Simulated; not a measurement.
A periodic cell of Hf (hcp) whose third vector is tilted, so that it holds one planar fault; atoms relaxed along the normal.

```xyz
12
Lattice="3.2042 0.0000 0.0000 0.0000 5.0721 0.0000 1.6021 0.0000 16.6493" Properties=species:S:1:pos:R:3 pbc="T T T"
Hf     1.6021     0.0000     0.8863
Hf     1.6021     2.5360    15.7630
Hf     0.0000     0.0000    14.6049
Hf     0.0000     2.5360     2.0444
Hf     1.6021     0.0000     6.4670
Hf     1.6021     2.5360     4.6971
Hf     0.0000     0.0000     3.7007
Hf     0.0000     2.5360     7.4235
Hf     1.6021     0.0000    11.9522
Hf     1.6021     2.5360    10.1823
Hf     0.0000     0.0000     9.2258
Hf     0.0000     2.5360    12.9486
```

k-points: Γ-centred 13×8×3 mesh; occupations: Fermi-Dirac, 0.10 eV; spin polarisation not allowed. Scalar-relativistic, no spin-orbit coupling.

Task: By how much is the crystal slipped, and what fault energy does PBE give against the unslipped cell?

Result: On the prismatic {10-10} plane the upper crystal moved by 6/12 of 1/3<11-20>, a shift of (1.60, 0.00) Å; the fault energy is 381 mJ/m² at the held height of the stack.
